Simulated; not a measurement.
# Several settings converged on a (001) slab of Ru (cut from a parent of space group no. 194; 4 atoms in the cell)

```xyz
4
Lattice="2.7019 0.0000 0.0000 -1.3509 2.3399 0.0000 0.0000 0.0000 20.4007" Properties=species:S:1:pos:R:3 pbc="T T T"
Ru     1.3509     0.7800     7.0000
Ru     0.0000     1.5599     9.1336
Ru     1.3509     0.7800    11.2672
Ru     0.0000     1.5599    13.4007
```

Base method: PBE (plane waves, PAW).

Base settings: basis.ecutwfc = 420 eV; kpoints.mp_grid.grid = 13 13 1; hamiltonian.xc = pbe; hamiltonian.pseudopotentials = {kind: paw} (the program's default PAW files); scf.occupations.method = fermi_dirac; scf.occupations.width = 0.1 eV.

The count of work is k-points × plane waves × bands × iterations; it is no time. 

**The vacuum**

The mesh stays at the base's, so the ladder's end is converged at best in this setting alone.

Only quantities that move along the ladder and can be compared are tabulated.

```tsv
vacuum between outermost atoms (Å)	free energy less the last step's (meV/atom)	largest difference of a force vector from the last step's (eV/Å)	count of work / last
3.0	-325.44	1.544	0.26
4.0	-68.66	0.378	0.28
5.0	-5.30	0.041	0.32
6.0	1.30	0.002	0.34
7.0	0.88	0.003	0.37
8.0	0.38	0.001	0.40
10.0	0.05	0.000	0.45
12.0	0.01	0.000	0.50
14.0	0.01	0.000	0.56
17.0	0.01	0.000	0.65
20.0	0.01	0.000	0.73
25.0	0.01	0.001	0.86
30.0	0.00	0.000	1.0
```

Smallest vacuum between outermost atoms (Å) that holds the forces within 0.01 eV/Å of the last step, with all finer ones: 6.0, at 0.34 of the last step's count of work; the step before is off by 0.041 eV/Å.

Smallest vacuum between outermost atoms (Å) that holds the free energy within 1 meV/atom of the last step, with all finer ones: 7.0, at 0.37 of the last step's count of work; the step before is off by 1.3 meV/atom.

**The plane-wave cutoff**

The mesh stays at the base's, so the ladder's end is converged at best in this setting alone.

Only quantities that move along the ladder and can be compared are tabulated.

```tsv
basis.ecutwfc	free energy less the last step's (meV/atom)	largest difference of a force vector from the last step's (eV/Å)	count of work / last
210 eV	6880.56	0.362	0.14
250 eV	1427.13	0.548	0.19
295 eV	195.81	0.010	0.21
355 eV	9.61	0.000	0.27
420 eV	2.67	0.002	0.36
505 eV	0.62	0.000	0.46
630 eV	0.16	0.000	0.66
840 eV	0.00	0.000	1.0
```

Coarsest basis.ecutwfc that holds the forces within 0.005 eV/Å of the last step, with all finer ones: 355 eV, at 0.27 of the last step's count of work; the step before is off by 0.010 eV/Å.

Coarsest basis.ecutwfc that holds the free energy within 5 meV/atom of the last step, with all finer ones: 420 eV, at 0.36 of the last step's count of work; the step before is off by 9.6 meV/atom.

**The depth of the slab**

On the (001) slab of Ru (cut from a parent of space group no. 194; 2 atoms in the cell), and deeper slabs.

Surface energy = (E_slab − N e_bulk)/2A, with e_bulk from the bulk crystal on its finest mesh (600 k-points); errors per atom of slab and bulk, whose meshes differ, grow with N. The bulk cell stands at 6.9 GPa at this level, so the slab is strained in the plane.

The mesh stays at the base's, so the ladder's end is converged at best in this setting alone.

Only quantities that move along the ladder and can be compared are tabulated.

```csv
atoms,unrelaxed surface energy (J/m²),count of work / last
2,2.620,0.045
4,2.618,0.13
6,2.619,0.25
8,2.629,0.40
10,2.635,0.56
12,2.635,0.78
14,2.644,1.0
```

State of the unrelaxed surface energy at the end of the ladder: still drifting one way, by 0.009 J/m² over the last two steps, so the last step is no safe reference.

On the base run: the starting cell has typed, rounded lattice constants, without a prior relaxation at this level. The slab is cut from that crystal, and its faces are unrelaxed. Its lattice was rescaled by up to half a per cent. Spin polarisation is off.

Keys are those of the program.
